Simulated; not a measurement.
# Hf2Si (I4/mcm, No. 140, 6 atoms in the primitive cell, a and c of the conventional body-centred cell; start mp-9938): properties by level of theory

```
level (code)           equilibrium lattice constant a (Å)  lattice parameter c (Å)
---------------------  ----------------------------------  -----------------------
PBE-D3(BJ)                                 6.518                    5.143
r²SCAN-D4                                  6.548                    5.160
r²SCAN+rVV10                               6.541                    5.155
```

Caveats: the relaxation could not lower the start's symmetry, so the cell can be a saddle point above a distorted one (PBE-D3(BJ), r²SCAN-D4, r²SCAN+rVV10). The program's density-functional and Hartree–Fock values are scalar-relativistic unless marked +SOC, with PAW data made under PBE.

Computed values are for the static lattice.

A start named mp-… is a Materials Project structure, which need not be a measured phase.

The program is a quantum-chemistry and plane-wave code.
